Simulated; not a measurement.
## A self-consistent single point of ZnS (P6_3mc, 28 atoms in the cell) with the unnamed code

Computed with PBE (plane waves, PAW; the unnamed code).

The input file:

Unnamed-code input:
```yaml
# ZnS
crystal:
  lattice:
    - [3.807480, 0.000000, 0.000000]
    - [-1.903740, 3.297374, 0.000000]
    - [0.000000, 0.000000, 43.595730]
  atoms:
    - { symbol: Zn, position_ang: [1.903742, 1.099124, 3.117095] }
    - { symbol: Zn, position_ang: [-0.000002, 2.198250, 24.914960] }
    - { symbol: Zn, position_ang: [0.000000, 0.000000, 28.027695] }
    - { symbol: Zn, position_ang: [0.000000, 0.000000, 6.229830] }
    - { symbol: Zn, position_ang: [-0.000002, 2.198250, 34.253165] }
    - { symbol: Zn, position_ang: [1.903742, 1.099124, 12.455300] }
    - { symbol: Zn, position_ang: [0.000000, 0.000000, 15.572395] }
    - { symbol: Zn, position_ang: [0.000000, 0.000000, 37.370260] }
    - { symbol: Zn, position_ang: [1.903742, 1.099124, 40.482995] }
    - { symbol: Zn, position_ang: [-0.000002, 2.198250, 18.685130] }
    - { symbol: Zn, position_ang: [-0.000002, 2.198250, 9.342565] }
    - { symbol: Zn, position_ang: [1.903742, 1.099124, 31.140430] }
    - { symbol: Zn, position_ang: [-0.000002, 2.198250, 0.000000] }
    - { symbol: Zn, position_ang: [1.903742, 1.099124, 21.797865] }
    - { symbol: S, position_ang: [-0.000002, 2.198250, 21.013142] }
    - { symbol: S, position_ang: [1.903742, 1.099124, 42.811007] }
    - { symbol: S, position_ang: [-0.000002, 2.198250, 2.336731] }
    - { symbol: S, position_ang: [1.903742, 1.099124, 24.134596] }
    - { symbol: S, position_ang: [1.903742, 1.099124, 14.792031] }
    - { symbol: S, position_ang: [-0.000002, 2.198250, 36.589896] }
    - { symbol: S, position_ang: [0.000000, 0.000000, 17.904766] }
    - { symbol: S, position_ang: [0.000000, 0.000000, 39.702631] }
    - { symbol: S, position_ang: [1.903742, 1.099124, 33.472801] }
    - { symbol: S, position_ang: [-0.000002, 2.198250, 11.674936] }
    - { symbol: S, position_ang: [0.000000, 0.000000, 8.562201] }
    - { symbol: S, position_ang: [0.000000, 0.000000, 30.360066] }
    - { symbol: S, position_ang: [1.903742, 1.099124, 5.449466] }
    - { symbol: S, position_ang: [-0.000002, 2.198250, 27.247331] }
basis:
  ecutwfc: 420.0 eV
kpoints:
  mp_grid:
    grid: [7, 7, 1]
hamiltonian:
  xc: pbe
  pseudopotentials:
    kind: paw
scf:
  occupations:
    method: fixed
output:
  forces: true
  eigenvalues: true
  stress: true
```

Log, with long lists cut:

```
WARN the atoms were moved onto the symmetric positions of the space group found under crystal.symmetry.tolerance 1.0e-5 (fractional …
WARN dft: RAYON_NUM_THREADS=1 ignored (pool sized by the plan → 1); use --threads N
Pseudopotentials: kind: paw
Pseudopotential: Zn, paw, valence charge 12
Pseudopotential: S, paw, valence charge 6
Crystal: 28 atoms, lattice volume = 547.331 Å³
Basis set: ecut = 420 eV, 10717 PW (Γ), exchange–correlation on 54×54×600 points (8 copies of the dense FFT grid, shifted against one another)
Bands: 154, of which v1, the nominal top of the filled ones, is band 126 counted from 1 (125 counted from 0)
Symmetry: 12 space group operations
Space group: P63mc (ITA 186), of the structure as read, at distance tolerance 8.2e-5 Å
k-points: 8 of 49
Initial density: superposition of atomic densities (neutral atoms: chi_scale 0, normalization atom), corrected by the library's trained network
Initial wavefunctions: pseudopotential atomic-orbital guess
Eigensolver: davidson
Functional: x = pbe(κ = 0.804, μ = 0.2195149727645171), c = pbe(β = 0.06672455060314922)
SCF iter   1: F=—  HF=-59118.142478 eV  |F-HF|=—  |Δ(HF+E_count)|=         —  Δρ=6.89e-4  dr2=4.46e-3  ethr=1.77e-3  ⟨swp⟩=5.1  Hψ=4294  notcnv=0  defer=186
all-band conjugate gradients solve this SCF's bands
preconditioner: auto → Resta (q_TF=auto, 2.397 Å⁻¹)
SCF iter   2: F=—  HF=-59118.143082 eV  |F-HF|=—  |Δ(HF+E_count)|=   6.04e-4  Δρ=4.32e-4  dr2=1.22e-3  ethr=1.77e-6  ⟨swp⟩=3.0  Hψ=2651  notcnv=0  defer=208
SCF iter   3: F=—  HF=-59118.143577 eV  |F-HF|=—  |Δ(HF+E_count)|=   4.94e-4  Δρ=2.80e-4  dr2=2.45e-4  ethr=4.85e-7  ⟨swp⟩=2.0  Hψ=2051  notcnv=0  defer=208
SCF iter   4: F=—  HF=-59118.143419 eV  |F-HF|=—  |Δ(HF+E_count)|=   1.57e-4  Δρ=6.20e-5  dr2=2.33e-5  ethr=9.71e-8  ⟨swp⟩=2.0  Hψ=1955  notcnv=0  defer=182
SCF iter   5: F=—  HF=-59118.142982 eV  |F-HF|=—  |Δ(HF+E_count)|=   4.38e-4  Δρ=2.13e-5  dr2=5.69e-6  ethr=9.25e-9  ⟨swp⟩=2.0  Hψ=1707  notcnv=0  defer=176
SCF iter   6: F=—  HF=-59118.142983 eV  |F-HF|=—  |Δ(HF+E_count)|=   1.64e-6  Δρ=7.19e-6  dr2=3.56e-7  ethr=2.26e-9  ⟨swp⟩=2.0  Hψ=2067  notcnv=0  defer=177
SCF iter   7: F=-59118.142984 eV  HF=-59118.142984 eV  |F-HF|=1.15e-7  |Δ(HF+E_count)|=   5.02e-7  Δρ=4.91e-6  dr2=7.79e-8  ethr=3.97e-11  ⟨swp⟩=18.1  Hψ=8117  notcnv=0
SCF 1 converged in 7 iterations: F = -59118.142984 eV  dr2 = 7.79e-8
SCF converged after 7 iterations
Free energy (F): -59118.142984 eV
Harris-Foulkes:  -59118.142984 eV  (|F-HF|=1.15e-7)
Internal energy: -59118.142984 eV  (E = F + TS)
E sigma→0 (E₀):  -59118.142984 eV
Fermi energy:    5.911402 eV
--- Per-component energies (eV) ---
  E_band       = 93.726838
  E_kinetic    = 3340.614874
  E_local      = -28495.299523  (includes V_loc(G=0)·N_el)
  E_nonlocal   = 8997.099690
  E_hartree    = 11918.771130
  E_xc         = -3283.936085
  E_vxc        = -1956.854278  (∫ρ·V_xc dr)
  E_paw        = -33997.589664  (= ΣΔE_a)
  E_vpaw       = -5629.384692  (= ΣTr[D̂ρ^β])
  E_aug_tail   = -0.005148  (compensation charges beyond the density's cutoff)
  E_ewald      = -17597.798257
  E_smearing   = -0.000000  (= −TS)
  E_closure    = -0.000000  (closes the sum)
  Σ components = -59118.142984   (vs F -59118.142984, Δ=0.00e0)
--- Forces (eV/Å), atoms counted from 1 ---
  atom   1  Zn     0.00000000     0.00000000     0.00338485
  atom   2  Zn     0.00000000    -0.00000000     0.00338485
  atom   3  Zn    -0.00000000    -0.00000000    -0.00566435
  atom   4  Zn    -0.00000000     0.00000000    -0.00566435
  atom   5  Zn    -0.00000000    -0.00000000     0.01957441
  atom   6  Zn    -0.00000000     0.00000000     0.01957441
   [... 17 lines left out ...]
  atom  24  S      0.00000000    -0.00000000     0.01001451
  atom  25  S     -0.00000000    -0.00000000     0.00523682
  atom  26  S      0.00000000     0.00000000     0.00523682
  atom  27  S      0.00000000    -0.00000000     0.00132317
  atom  28  S      0.00000000     0.00000000     0.00132317
  max |Σ_I F_I| component: 7.99e-6 eV/Å
--- Stress (GPa, compression-positive) ---
        2.343632      -0.000000       0.000000
       -0.000000       2.343632       0.000000
        0.000000       0.000000       2.274365
  P = ⅓ Tr σ = 2.3205 GPa (23.205 kbar)
  The stress holds the Pulay correction. Without it, at fixed plane waves, as pw.x and ABINIT print it: P = 2.2523 GPa
--- Band table (eV; the first three rows and the last of 8) ---
  k-point 0: bands = ["-7.3020", "-7.2633", "-7.2616", "-7.1526", "-7.1442", "-6.9765", "-6.9725", "-6.7695", "-6.7647", "-6.5673", "-6.5616", "-6.4149", "-6.4127", "-6.3576", "-0.4685", "-0.4681", "-0.4655", "-0.4651", "-0.4618", "-0.4618", [...]
  k-point 1: bands = ["-7.1644", "-7.1279", "-7.1260", "-7.0232", "-7.0148", "-6.8571", "-6.8532", "-6.6633", "-6.6585", "-6.4756", "-6.4698", "-6.3349", "-6.3328", "-6.2824", "-0.4909", "-0.4890", "-0.4762", "-0.4726", "-0.4604", "-0.4583", [...]
  k-point 2: bands = ["-6.8096", "-6.7802", "-6.7777", "-6.6955", "-6.6871", "-6.5622", "-6.5584", "-6.4107", "-6.4058", "-6.2675", "-6.2613", "-6.1617", "-6.1599", "-6.1230", "-0.5147", "-0.5103", "-0.4922", "-0.4789", "-0.4566", "-0.4389", [...]
  k-point 7: bands = ["-6.2443", "-6.2357", "-6.2326", "-6.2096", "-6.2017", "-6.1670", "-6.1636", "-6.1239", "-6.1198", "-6.0868", "-6.0800", "-6.0583", "-6.0566", "-6.0484", "-0.3849", "-0.3839", "-0.3654", "-0.3610", "-0.3596", "-0.3592", [...]
```

The run converged in 7 iterations.

The starting cell comes from a database of computed structures (which also holds hypothetical and non-ambient phases and stackings), without a prior relaxation at this level. The unnamed code's pressure includes its estimate of the finite-basis (Pulay) stress.

Cost on one core of a shared machine: roughly 50 s.
